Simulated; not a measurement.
zinc blende CdS, (110) cell, strained to CdSe (CdS held in this type, which need not be the stable form; held in plane at the lattice of CdSe): strain +4.57 and +4.54 % in plane, -3.70 % along the normal after relaxing.

```
CELL_PARAMETERS angstrom
      4.38166     0.00000     0.00000
      0.00000     6.19481     0.00000
      0.00000     0.00000     4.03491
ATOMIC_POSITIONS crystal
  Cd 0.00000 0.00680 0.00000
  S  0.50000 0.24320 0.00000
  Cd 0.50000 0.50680 0.50000
  S  0.00000 0.74320 0.50000
```

Values marked by level come from PBE (plane waves to 420 eV, PAW); r2SCAN (plane waves to 500 eV, PAW); PBE with spin-orbit coupling (plane waves to 420 eV, PAW); HSE06 (plane waves to 420 eV, PAW); HSE06 with spin-orbit coupling (plane waves to 420 eV, PAW). Geometries and values that name no level are of the first. Values not marked SOC have no spin–orbit coupling; PBE gaps are too small against experiment. Its k-point mesh 7×5×8, Fermi–Dirac width 0.01 eV. HSE06 ran on meshes of its own (5×3×5, 4×3×4); its edges and gaps are taken over the mesh and over extra points off it, mostly where PBE has its edges.

All levels ran on one geometry.

```json
[
 {"level": "PBE", "mesh": "7×5×8", "gap (eV)": "0.68", "valence edge over the mean potential (eV)": "0.71", "conduction edge (eV)": "1.39"},
 {"level": "r2SCAN", "mesh": "7×5×8", "gap (eV)": "1.10", "valence edge over the mean potential (eV)": "0.45", "conduction edge (eV)": "1.55"},
 {"level": "HSE06", "mesh": "5×3×5", "gap (eV)": "…", "valence edge over the mean potential (eV)": "…", "conduction edge (eV)": "…"},
 {"level": "PBE+SOC", "mesh": "7×5×8", "gap (eV)": "0.68", "valence edge over the mean potential (eV)": "0.71", "conduction edge (eV)": "1.39"},
 {"level": "HSE06+SOC", "mesh": "4×3×4", "gap (eV)": "…", "valence edge over the mean potential (eV)": "…", "conduction edge (eV)": "…"}
]
```

Question: What belongs in the gaps?

Answer: 
- HSE06, gap (eV): 1.65
- HSE06, valence edge over the mean potential (eV): 0.08
- HSE06, conduction edge (eV): 1.73
- HSE06+SOC, gap (eV): 1.65
- HSE06+SOC, valence edge over the mean potential (eV): 0.08
- HSE06+SOC, conduction edge (eV): 1.74
